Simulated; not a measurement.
Start of a relaxation of a one-dimensional KBr body, 20 atoms a period:

```xyz
20
Lattice="21.0000 0.0000 0.0000 0.0000 20.5000 0.0000 0.0000 0.0000 6.3000" Properties=species:S:1:pos:R:3 pbc="T T T"
K     15.4439    10.2500     0.0000
Br    14.4997    13.1560     0.0000
K     12.0277    14.9519     0.0000
Br     8.9723    14.9519     0.0000
K      6.5003    13.1560     0.0000
Br     5.5561    10.2500     0.0000
K      6.5003     7.3441     0.0000
Br     8.9723     5.5481     0.0000
K     12.0277     5.5481     0.0000
Br    14.4997     7.3441     0.0000
Br    15.4439    10.2500     3.1500
K     14.4997    13.1560     3.1500
Br    12.0277    14.9519     3.1500
K      8.9723    14.9519     3.1500
Br     6.5003    13.1560     3.1500
K      5.5561    10.2500     3.1500
Br     6.5003     7.3441     3.1500
K      8.9723     5.5481     3.1500
Br    12.0277     5.5481     3.1500
K     14.4997     7.3441     3.1500
```

Calculation: PBE (plane waves to 420 eV, PAW). Mesh 1×1×6. No spin polarisation. Periodic along z alone, with about 11 Å of vacuum beside it. A hypothetical model. Values not marked SOC lack spin–orbit coupling. Fermi–Dirac width 0.02 eV. Atoms and the period are free.

**Question.** What does it relax into, and how much energy is released?

**Answer.** The free energy falls by 0.549 eV a period.

```xyz
20
Lattice="21.0000 0.0000 0.0000 0.0000 20.5000 0.0000 0.0000 0.0000 6.4601" Properties=species:S:1:pos:R:3 pbc="T T T"
K     15.6789    10.2500     0.0000
Br    14.7616    13.3457     0.0000
K     12.0999    15.1732     0.0000
Br     8.8724    15.2585     0.0000
K      6.3109    13.2930     0.0000
Br     5.2315    10.2500     0.0000
K      6.3109     7.2070     0.0000
Br     8.8724     5.2415     0.0000
K     12.0999     5.3268     0.0000
Br    14.7616     7.1543     0.0000
Br    15.7685    10.2500     3.2301
K     14.6891    13.2930     3.2301
Br    12.1276    15.2585     3.2301
K      8.9001    15.1732     3.2301
Br     6.2384    13.3457     3.2301
K      5.3211    10.2500     3.2301
Br     6.2384     7.1543     3.2301
K      8.9001     5.3268     3.2301
Br    12.1276     5.2415     3.2301
K     14.6891     7.2070     3.2301
```
